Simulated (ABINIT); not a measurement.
A self-consistent single point of Cs (Fm-3m, 1 atom in the cell) with ABINIT.

Computed with PBE, norm-conserving pseudopotentials (PseudoDojo nc-sr-05 PBE standard) (plane waves; ABINIT).

The change in words: lattice scaled by 0.98. Reference geometry:
```
Cs
1.0
    0.00000     3.94834     3.94834
    3.94834     0.00000     3.94834
    3.94834     3.94834     0.00000
Cs
1
Cartesian
  0.00000   0.00000   0.00000
```

Reference input (self-consistent single point, DFT, PBE, plane waves, norm-conserving pseudopotentials (PseudoDojo nc-sr-05 PBE standard)): pseudos = [Cs.upf]; ecut = 680 eV; ixc = 11; occopt = 7; tsmear = 0.00999582 Ha; ngkpt = 10 10 10; nshiftk = 1; shiftk = 0 0 0; potentials = PseudoDojo nc-sr-05 PBE standard; nband = 10; kptopt = 1; nstep = 100. This run's input differs from it in these lines:

```diff
@@ -5,5 +5,5 @@
 rprim
-         0.0000000000    7.4612717983    7.4612717983
-         7.4612717983    0.0000000000    7.4612717983
-         7.4612717983    7.4612717983    0.0000000000
+         0.0000000000    7.3120457954    7.3120457954
+         7.3120457954   -0.0000000000    7.3120457954
+         7.3120457954    7.3120457954    0.0000000000
 natom 1
```

Log, with long lists cut:

```
--- !BeginCycle
solver: {iscf: 7, nstep: 100, nline: 4, wfoptalg: 0, }
tolerances: {tolvrs: 1.00E-12, }
...

     iter   Etot(hartree)      deltaE(h)  residm     vres2
 ETOT  1  -23.373458928627    -2.337E+01 2.849E-02 1.201E+00
 ETOT  2  -23.377420626465    -3.962E-03 2.246E-03 7.579E-02
 ETOT  3  -23.377423545845    -2.919E-06 9.007E-04 5.142E-03
 ETOT  4  -23.377423691069    -1.452E-07 8.139E-04 1.278E-03
 ETOT  5  -23.377423726253    -3.518E-08 5.142E-04 8.280E-05
   [... 2 lines left out ...]
 ETOT  8  -23.377423730423    -2.718E-11 6.941E-05 8.492E-09
 ETOT  9  -23.377423730424    -1.002E-12 1.065E-04 1.605E-10
 ETOT 10  -23.377423730422     1.751E-12 5.570E-05 2.582E-12
 ETOT 11  -23.377423730423    -1.055E-12 8.795E-05 9.882E-14
 At SCF step   11       vres2   =  9.88E-14 < tolvrs=  1.00E-12 =>converged.

 Cartesian components of stress tensor (hartree/bohr^3)
  sigma(1 1)= -7.69296938E-07  sigma(3 2)=  0.00000000E+00
  sigma(2 2)= -7.69296938E-07  sigma(3 1)=  0.00000000E+00
  sigma(3 3)= -7.69296938E-07  sigma(2 1)=  0.00000000E+00

 ----iterations are completed or convergence reached----

 reduced coordinates (array xred) for    1 atoms
       0.000000000000      0.000000000000      0.000000000000
 cartesian forces (eV/Angstrom) at end:
    1     -0.00000000000000    -0.00000000000000    -0.00000000000000
 frms,max,avg= 0.0000000E+00 0.0000000E+00   0.000E+00  0.000E+00  0.000E+00 e/A
 length scales=  1.000000000000  1.000000000000  1.000000000000 bohr
              =  0.529177208590  0.529177208590  0.529177208590 angstroms
   [... lines left out ...]
 Fermi (or HOMO) energy (eV) =   1.41196   Average Vxc (eV)=  -5.40931
   [... lines left out ...]
total_energy        : -2.33774237304233E+01
total_energy_eV     : -6.36132050786422E+02
band_energy         : -3.65456775437013E+00
...

-Cartesian components of stress tensor (GPa)         [Pressure=  2.2633E-02 GPa]
- sigma(1 1)= -2.26334935E-02  sigma(3 2)=  0.00000000E+00
- sigma(2 2)= -2.26334935E-02  sigma(3 1)=  0.00000000E+00
- sigma(3 3)= -2.26334935E-02  sigma(2 1)=  0.00000000E+00

 Calculation completed.
```

The run converged in 11 iterations. Against the reference run the free energy falls by 1.5 meV/atom and the pressure goes from -0.09 to 0.02 GPa.

The starting cell comes from a database of computed structures (which also holds hypothetical and non-ambient phases and stackings), without a prior relaxation at this level. For this run, on top of that: lattice scaled by 0.98.

Cost on one core of a shared machine: roughly 90 s.
